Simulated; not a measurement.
Start of a relaxation of GaAs/GaAs0.5P0.5 zinc blende (001) superlattice on GaAs (the alloy is one fixed pattern in a 16-atom cell, repeated, and so ordered):

```yaml
crystal:
  lattice:
    - [8.12834, 0.00000, 0.00000]
    - [0.00000, 8.12834, 0.00000]
    - [0.00000, 0.00000, 33.83945]
  atoms:
    - { symbol: Ga, position: [0.00000, 0.00000, 0.00000] }
    - { symbol: Ga, position: [0.00000, 0.50000, 0.00000] }
    - { symbol: Ga, position: [0.50000, 0.00000, 0.00000] }
    - { symbol: Ga, position: [0.50000, 0.50000, 0.00000] }
    - { symbol: As, position: [0.25000, 0.00000, 0.04242] }
    - { symbol: As, position: [0.25000, 0.50000, 0.04242] }
    - { symbol: As, position: [0.75000, 0.00000, 0.04242] }
    - { symbol: As, position: [0.75000, 0.50000, 0.04242] }
    - { symbol: Ga, position: [0.25000, 0.25000, 0.08484] }
    - { symbol: Ga, position: [0.25000, 0.75000, 0.08484] }
    - { symbol: Ga, position: [0.75000, 0.25000, 0.08484] }
    - { symbol: Ga, position: [0.75000, 0.75000, 0.08484] }
    - { symbol: As, position: [0.00000, 0.25000, 0.12726] }
    - { symbol: As, position: [0.00000, 0.75000, 0.12726] }
    - { symbol: As, position: [0.50000, 0.25000, 0.12726] }
    - { symbol: As, position: [0.50000, 0.75000, 0.12726] }
    - { symbol: Ga, position: [0.00000, 0.00000, 0.16968] }
    - { symbol: Ga, position: [0.00000, 0.50000, 0.16968] }
    - { symbol: Ga, position: [0.50000, 0.00000, 0.16968] }
    - { symbol: Ga, position: [0.50000, 0.50000, 0.16968] }
    - { symbol: As, position: [0.25000, 0.00000, 0.21210] }
    - { symbol: As, position: [0.25000, 0.50000, 0.21210] }
    - { symbol: As, position: [0.75000, 0.00000, 0.21210] }
    - { symbol: As, position: [0.75000, 0.50000, 0.21210] }
    - { symbol: Ga, position: [0.25000, 0.25000, 0.25451] }
    - { symbol: Ga, position: [0.25000, 0.75000, 0.25451] }
    - { symbol: Ga, position: [0.75000, 0.25000, 0.25451] }
    - { symbol: Ga, position: [0.75000, 0.75000, 0.25451] }
    - { symbol: As, position: [0.00000, 0.25000, 0.29693] }
    - { symbol: As, position: [0.00000, 0.75000, 0.29693] }
    - { symbol: As, position: [0.50000, 0.25000, 0.29693] }
    - { symbol: As, position: [0.50000, 0.75000, 0.29693] }
    - { symbol: Ga, position: [0.00000, 0.00000, 0.33935] }
    - { symbol: Ga, position: [0.00000, 0.50000, 0.33935] }
    - { symbol: Ga, position: [0.50000, 0.00000, 0.33935] }
    - { symbol: Ga, position: [0.50000, 0.50000, 0.33935] }
    - { symbol: As, position: [0.25000, 0.00000, 0.38177] }
    - { symbol: As, position: [0.25000, 0.50000, 0.38177] }
    - { symbol: As, position: [0.75000, 0.00000, 0.38177] }
    - { symbol: As, position: [0.75000, 0.50000, 0.38177] }
    - { symbol: Ga, position: [0.25000, 0.25000, 0.42419] }
    - { symbol: Ga, position: [0.25000, 0.75000, 0.42419] }
    - { symbol: Ga, position: [0.75000, 0.25000, 0.42419] }
    - { symbol: Ga, position: [0.75000, 0.75000, 0.42419] }
    - { symbol: As, position: [0.00000, 0.25000, 0.46661] }
    - { symbol: As, position: [0.00000, 0.75000, 0.46661] }
    - { symbol: As, position: [0.50000, 0.25000, 0.46661] }
    - { symbol: As, position: [0.50000, 0.75000, 0.46661] }
    - { symbol: Ga, position: [0.00000, 0.00000, 0.50903] }
    - { symbol: Ga, position: [0.00000, 0.50000, 0.50903] }
    - { symbol: Ga, position: [0.50000, 0.00000, 0.50903] }
    - { symbol: Ga, position: [0.50000, 0.50000, 0.50903] }
    - { symbol: As, position: [0.25000, 0.00000, 0.54994] }
    - { symbol: As, position: [0.25000, 0.50000, 0.54994] }
    - { symbol: P, position: [0.75000, 0.00000, 0.54994] }
    - { symbol: As, position: [0.75000, 0.50000, 0.54994] }
    - { symbol: Ga, position: [0.25000, 0.25000, 0.59086] }
    - { symbol: Ga, position: [0.25000, 0.75000, 0.59086] }
    - { symbol: Ga, position: [0.75000, 0.25000, 0.59086] }
    - { symbol: Ga, position: [0.75000, 0.75000, 0.59086] }
    - { symbol: As, position: [0.00000, 0.25000, 0.63177] }
    - { symbol: P, position: [0.00000, 0.75000, 0.63177] }
    - { symbol: P, position: [0.50000, 0.25000, 0.63177] }
    - { symbol: P, position: [0.50000, 0.75000, 0.63177] }
    - { symbol: Ga, position: [0.00000, 0.00000, 0.67269] }
    - { symbol: Ga, position: [0.00000, 0.50000, 0.67269] }
    - { symbol: Ga, position: [0.50000, 0.00000, 0.67269] }
    - { symbol: Ga, position: [0.50000, 0.50000, 0.67269] }
    - { symbol: As, position: [0.25000, 0.00000, 0.71360] }
    - { symbol: As, position: [0.25000, 0.50000, 0.71360] }
    - { symbol: P, position: [0.75000, 0.00000, 0.71360] }
    - { symbol: As, position: [0.75000, 0.50000, 0.71360] }
    - { symbol: Ga, position: [0.25000, 0.25000, 0.75451] }
    - { symbol: Ga, position: [0.25000, 0.75000, 0.75451] }
    - { symbol: Ga, position: [0.75000, 0.25000, 0.75451] }
    - { symbol: Ga, position: [0.75000, 0.75000, 0.75451] }
    - { symbol: As, position: [0.00000, 0.25000, 0.79543] }
    - { symbol: P, position: [0.00000, 0.75000, 0.79543] }
    - { symbol: P, position: [0.50000, 0.25000, 0.79543] }
    - { symbol: P, position: [0.50000, 0.75000, 0.79543] }
    - { symbol: Ga, position: [0.00000, 0.00000, 0.83634] }
    - { symbol: Ga, position: [0.00000, 0.50000, 0.83634] }
    - { symbol: Ga, position: [0.50000, 0.00000, 0.83634] }
    - { symbol: Ga, position: [0.50000, 0.50000, 0.83634] }
    - { symbol: As, position: [0.25000, 0.00000, 0.87726] }
    - { symbol: As, position: [0.25000, 0.50000, 0.87726] }
    - { symbol: P, position: [0.75000, 0.00000, 0.87726] }
    - { symbol: As, position: [0.75000, 0.50000, 0.87726] }
    - { symbol: Ga, position: [0.25000, 0.25000, 0.91817] }
    - { symbol: Ga, position: [0.25000, 0.75000, 0.91817] }
    - { symbol: Ga, position: [0.75000, 0.25000, 0.91817] }
    - { symbol: Ga, position: [0.75000, 0.75000, 0.91817] }
    - { symbol: As, position: [0.00000, 0.25000, 0.95909] }
    - { symbol: P, position: [0.00000, 0.75000, 0.95909] }
    - { symbol: P, position: [0.50000, 0.25000, 0.95909] }
    - { symbol: P, position: [0.50000, 0.75000, 0.95909] }
```

The numbers are results of PBE (plane waves to 420 eV, PAW), not measurements. Scalar-relativistic, without spin–orbit coupling. Its k-point mesh 4×4×1, Fermi–Dirac width 0.01 eV.

Held fixed: cell quantities a, b, angles; free forces relaxed under 0.025 eV/Å.

**Question.** What does it relax into, and how much energy is released?

**Answer.** The energy falls by 0.487 eV, and the end has space group P1.

```yaml
crystal:
  lattice:
    - [8.12834, 0.00000, 0.00000]
    - [0.00000, 8.12834, 0.00000]
    - [0.00000, 0.00000, 33.77251]
  atoms:
    - { symbol: Ga, position: [0.00027, 0.99374, 0.99994] }
    - { symbol: Ga, position: [0.99839, 0.50646, 0.99948] }
    - { symbol: Ga, position: [0.49981, 0.00016, 0.99900] }
    - { symbol: Ga, position: [0.50167, 0.49980, 0.99855] }
    - { symbol: As, position: [0.25100, 0.99900, 0.04187] }
    - { symbol: As, position: [0.25095, 0.50097, 0.04118] }
    - { symbol: As, position: [0.74908, 0.99904, 0.04182] }
    - { symbol: As, position: [0.74907, 0.50101, 0.04187] }
    - { symbol: Ga, position: [0.24971, 0.25065, 0.08377] }
    - { symbol: Ga, position: [0.25173, 0.74931, 0.08425] }
    - { symbol: Ga, position: [0.75033, 0.24989, 0.08398] }
    - { symbol: Ga, position: [0.74830, 0.75014, 0.08447] }
    - { symbol: As, position: [0.00021, 0.25018, 0.12648] }
    - { symbol: As, position: [0.00020, 0.74981, 0.12642] }
    - { symbol: As, position: [0.49983, 0.25019, 0.12641] }
    - { symbol: As, position: [0.49981, 0.74981, 0.12715] }
    - { symbol: Ga, position: [0.00016, 0.99984, 0.16897] }
    - { symbol: Ga, position: [0.00003, 0.50015, 0.16903] }
    - { symbol: Ga, position: [0.49985, 0.00074, 0.16919] }
    - { symbol: Ga, position: [0.49999, 0.49926, 0.16925] }
    - { symbol: As, position: [0.24981, 0.00020, 0.21160] }
    - { symbol: As, position: [0.24981, 0.49980, 0.21161] }
    - { symbol: As, position: [0.75020, 0.00019, 0.21161] }
    - { symbol: As, position: [0.75020, 0.49980, 0.21160] }
    - { symbol: Ga, position: [0.24984, 0.25000, 0.25411] }
    - { symbol: Ga, position: [0.25000, 0.74999, 0.25405] }
    - { symbol: Ga, position: [0.75017, 0.25017, 0.25416] }
    - { symbol: Ga, position: [0.75000, 0.74982, 0.25410] }
    - { symbol: As, position: [0.00019, 0.25021, 0.29661] }
    - { symbol: As, position: [0.00019, 0.74979, 0.29660] }
    - { symbol: As, position: [0.49981, 0.25020, 0.29661] }
    - { symbol: As, position: [0.49980, 0.74979, 0.29660] }
    - { symbol: Ga, position: [0.99984, 0.00016, 0.33896] }
    - { symbol: Ga, position: [0.00072, 0.49984, 0.33919] }
    - { symbol: Ga, position: [0.50014, 0.00000, 0.33902] }
    - { symbol: Ga, position: [0.49926, 0.49999, 0.33925] }
    - { symbol: As, position: [0.24979, 0.00019, 0.38140] }
    - { symbol: As, position: [0.24979, 0.49982, 0.38214] }
    - { symbol: As, position: [0.75019, 0.00018, 0.38146] }
    - { symbol: As, position: [0.75018, 0.49980, 0.38140] }
    - { symbol: Ga, position: [0.25010, 0.24825, 0.42444] }
    - { symbol: Ga, position: [0.24928, 0.75174, 0.42423] }
    - { symbol: Ga, position: [0.74982, 0.25028, 0.42397] }
    - { symbol: Ga, position: [0.75072, 0.74971, 0.42375] }
    - { symbol: As, position: [0.99896, 0.24895, 0.46671] }
    - { symbol: As, position: [0.99899, 0.75099, 0.46677] }
    - { symbol: As, position: [0.50094, 0.24898, 0.46676] }
    - { symbol: As, position: [0.50099, 0.75106, 0.46605] }
    - { symbol: Ga, position: [0.99347, 0.00026, 0.50978] }
    - { symbol: Ga, position: [0.00028, 0.49968, 0.50879] }
    - { symbol: Ga, position: [0.50627, 0.99832, 0.50932] }
    - { symbol: Ga, position: [0.49970, 0.50168, 0.50831] }
    - { symbol: As, position: [0.25086, 0.99911, 0.55039] }
    - { symbol: As, position: [0.25098, 0.50096, 0.55119] }
    - { symbol: P, position: [0.74889, 0.99901, 0.55061] }
    - { symbol: As, position: [0.74903, 0.50080, 0.55054] }
    - { symbol: Ga, position: [0.25654, 0.24793, 0.59266] }
    - { symbol: Ga, position: [0.24977, 0.75224, 0.59356] }
    - { symbol: Ga, position: [0.74404, 0.24424, 0.59107] }
    - { symbol: Ga, position: [0.75003, 0.75552, 0.59199] }
    - { symbol: As, position: [0.99820, 0.24820, 0.63252] }
    - { symbol: P, position: [0.99789, 0.75235, 0.63256] }
    - { symbol: P, position: [0.50233, 0.24789, 0.63262] }
    - { symbol: P, position: [0.50195, 0.75202, 0.63196] }
    - { symbol: Ga, position: [0.99370, 0.99451, 0.67398] }
    - { symbol: Ga, position: [0.99866, 0.50609, 0.67255] }
    - { symbol: Ga, position: [0.50581, 0.99793, 0.67247] }
    - { symbol: Ga, position: [0.50158, 0.50190, 0.67104] }
    - { symbol: As, position: [0.25173, 0.99808, 0.71400] }
    - { symbol: As, position: [0.25206, 0.50207, 0.71410] }
    - { symbol: P, position: [0.74782, 0.99781, 0.71409] }
    - { symbol: As, position: [0.74808, 0.50176, 0.71417] }
    - { symbol: Ga, position: [0.25632, 0.24860, 0.75569] }
    - { symbol: Ga, position: [0.25129, 0.75162, 0.75708] }
    - { symbol: Ga, position: [0.74420, 0.24371, 0.75425] }
    - { symbol: Ga, position: [0.74847, 0.75580, 0.75563] }
    - { symbol: As, position: [0.99815, 0.24815, 0.79576] }
    - { symbol: P, position: [0.99783, 0.75232, 0.79575] }
    - { symbol: P, position: [0.50232, 0.24786, 0.79577] }
    - { symbol: P, position: [0.50200, 0.75198, 0.79576] }
    - { symbol: Ga, position: [0.99393, 0.99420, 0.83735] }
    - { symbol: Ga, position: [0.99799, 0.50632, 0.83575] }
    - { symbol: Ga, position: [0.50552, 0.99847, 0.83597] }
    - { symbol: Ga, position: [0.50219, 0.50125, 0.83436] }
    - { symbol: As, position: [0.25171, 0.99807, 0.87752] }
    - { symbol: As, position: [0.25204, 0.50205, 0.87693] }
    - { symbol: P, position: [0.74778, 0.99781, 0.87759] }
    - { symbol: As, position: [0.74806, 0.50168, 0.87769] }
    - { symbol: Ga, position: [0.25589, 0.25022, 0.91871] }
    - { symbol: Ga, position: [0.25194, 0.74993, 0.92023] }
    - { symbol: Ga, position: [0.74443, 0.24364, 0.91780] }
    - { symbol: Ga, position: [0.74794, 0.75578, 0.91929] }
    - { symbol: As, position: [0.99920, 0.24913, 0.95905] }
    - { symbol: P, position: [0.99909, 0.75106, 0.95891] }
    - { symbol: P, position: [0.50106, 0.24896, 0.95896] }
    - { symbol: P, position: [0.50089, 0.75096, 0.95958] }
```
